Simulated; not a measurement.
Start of a relaxation of SrHfO3/NaNbO3 cubic perovskite (001) superlattice Hf5Na4Nb3Sr4O24 on SrHfO3, with like interfaces (SrHfO3 and NaNbO3 held in this type, which need not be the stable form; untilted and non-polar, as the cell's symmetry holds it, where a distortion can lie lower):

```yaml
crystal:
  lattice:
    - [4.15038, 0.00000, 0.00000]
    - [0.00000, 4.15038, 0.00000]
    - [0.00000, 0.00000, 32.42758]
  atoms:
    - { symbol: Sr, position: [0.00000, 0.00000, 0.06399] }
    - { symbol: O, position: [0.50000, 0.50000, 0.06399] }
    - { symbol: Hf, position: [0.50000, 0.50000, 0.12799] }
    - { symbol: O, position: [0.50000, 0.00000, 0.12799] }
    - { symbol: O, position: [0.00000, 0.50000, 0.12799] }
    - { symbol: Sr, position: [0.00000, 0.00000, 0.19198] }
    - { symbol: O, position: [0.50000, 0.50000, 0.19198] }
    - { symbol: Hf, position: [0.50000, 0.50000, 0.25598] }
    - { symbol: O, position: [0.50000, 0.00000, 0.25598] }
    - { symbol: O, position: [0.00000, 0.50000, 0.25598] }
    - { symbol: Sr, position: [0.00000, 0.00000, 0.31997] }
    - { symbol: O, position: [0.50000, 0.50000, 0.31997] }
    - { symbol: Hf, position: [0.50000, 0.50000, 0.38397] }
    - { symbol: O, position: [0.50000, 0.00000, 0.38397] }
    - { symbol: O, position: [0.00000, 0.50000, 0.38397] }
    - { symbol: Sr, position: [0.00000, 0.00000, 0.44796] }
    - { symbol: O, position: [0.50000, 0.50000, 0.44796] }
    - { symbol: Hf, position: [0.50000, 0.50000, 0.51196] }
    - { symbol: O, position: [0.50000, 0.00000, 0.51196] }
    - { symbol: O, position: [0.00000, 0.50000, 0.51196] }
    - { symbol: Na, position: [0.00000, 0.00000, 0.57424] }
    - { symbol: O, position: [0.50000, 0.50000, 0.57424] }
    - { symbol: Nb, position: [0.50000, 0.50000, 0.63482] }
    - { symbol: O, position: [0.50000, 0.00000, 0.63482] }
    - { symbol: O, position: [0.00000, 0.50000, 0.63482] }
    - { symbol: Na, position: [0.00000, 0.00000, 0.69540] }
    - { symbol: O, position: [0.50000, 0.50000, 0.69540] }
    - { symbol: Nb, position: [0.50000, 0.50000, 0.75598] }
    - { symbol: O, position: [0.50000, 0.00000, 0.75598] }
    - { symbol: O, position: [0.00000, 0.50000, 0.75598] }
    - { symbol: Na, position: [0.00000, 0.00000, 0.81656] }
    - { symbol: O, position: [0.50000, 0.50000, 0.81656] }
    - { symbol: Nb, position: [0.50000, 0.50000, 0.87714] }
    - { symbol: O, position: [0.50000, 0.00000, 0.87714] }
    - { symbol: O, position: [0.00000, 0.50000, 0.87714] }
    - { symbol: Na, position: [0.00000, 0.00000, 0.93771] }
    - { symbol: O, position: [0.50000, 0.50000, 0.93771] }
    - { symbol: Hf, position: [0.50000, 0.50000, 0.00000] }
    - { symbol: O, position: [0.50000, 0.00000, 0.00000] }
    - { symbol: O, position: [0.00000, 0.50000, 0.00000] }
```

The numbers are results of PBE (plane waves to 420 eV, PAW), not measurements. Scalar-relativistic, without spin–orbit coupling; the runs are not spin-polarised. Its k-point mesh 9×9×1, Fermi–Dirac width 0.05 eV.

Held fixed: cell quantities a, b, angles; free forces relaxed under 0.02 eV/Å.

Question: What does it relax into, and how much energy is released?

Answer: The energy falls by 0.413 eV, and the end has space group P4/mmm, which the start had and the run cannot lower.

```yaml
crystal:
  lattice:
    - [4.15038, 0.00000, 0.00000]
    - [0.00000, 4.15038, 0.00000]
    - [0.00000, 0.00000, 32.57909]
  atoms:
    - { symbol: Sr, position: [0.00000, 0.00000, 0.05861] }
    - { symbol: O, position: [0.50000, 0.50000, 0.06511] }
    - { symbol: Hf, position: [0.50000, 0.50000, 0.12781] }
    - { symbol: O, position: [0.50000, 0.00000, 0.13093] }
    - { symbol: O, position: [0.00000, 0.50000, 0.13093] }
    - { symbol: Sr, position: [0.00000, 0.00000, 0.19015] }
    - { symbol: O, position: [0.50000, 0.50000, 0.19246] }
    - { symbol: Hf, position: [0.50000, 0.50000, 0.25598] }
    - { symbol: O, position: [0.50000, 0.00000, 0.25598] }
    - { symbol: O, position: [0.00000, 0.50000, 0.25598] }
    - { symbol: Sr, position: [0.00000, 0.00000, 0.32181] }
    - { symbol: O, position: [0.50000, 0.50000, 0.31950] }
    - { symbol: Hf, position: [0.50000, 0.50000, 0.38415] }
    - { symbol: O, position: [0.50000, 0.00000, 0.38103] }
    - { symbol: O, position: [0.00000, 0.50000, 0.38103] }
    - { symbol: Sr, position: [0.00000, 0.00000, 0.45335] }
    - { symbol: O, position: [0.50000, 0.50000, 0.44684] }
    - { symbol: Hf, position: [0.50000, 0.50000, 0.51200] }
    - { symbol: O, position: [0.50000, 0.00000, 0.50639] }
    - { symbol: O, position: [0.00000, 0.50000, 0.50639] }
    - { symbol: Na, position: [0.00000, 0.00000, 0.58271] }
    - { symbol: O, position: [0.50000, 0.50000, 0.57596] }
    - { symbol: Nb, position: [0.50000, 0.50000, 0.63477] }
    - { symbol: O, position: [0.50000, 0.00000, 0.63570] }
    - { symbol: O, position: [0.00000, 0.50000, 0.63570] }
    - { symbol: Na, position: [0.00000, 0.00000, 0.69702] }
    - { symbol: O, position: [0.50000, 0.50000, 0.69600] }
    - { symbol: Nb, position: [0.50000, 0.50000, 0.75598] }
    - { symbol: O, position: [0.50000, 0.00000, 0.75598] }
    - { symbol: O, position: [0.00000, 0.50000, 0.75598] }
    - { symbol: Na, position: [0.00000, 0.00000, 0.81494] }
    - { symbol: O, position: [0.50000, 0.50000, 0.81595] }
    - { symbol: Nb, position: [0.50000, 0.50000, 0.87719] }
    - { symbol: O, position: [0.50000, 0.00000, 0.87626] }
    - { symbol: O, position: [0.00000, 0.50000, 0.87626] }
    - { symbol: Na, position: [0.00000, 0.00000, 0.92925] }
    - { symbol: O, position: [0.50000, 0.50000, 0.93600] }
    - { symbol: Hf, position: [0.50000, 0.50000, 0.99996] }
    - { symbol: O, position: [0.50000, 0.00000, 0.00556] }
    - { symbol: O, position: [0.00000, 0.50000, 0.00556] }
```
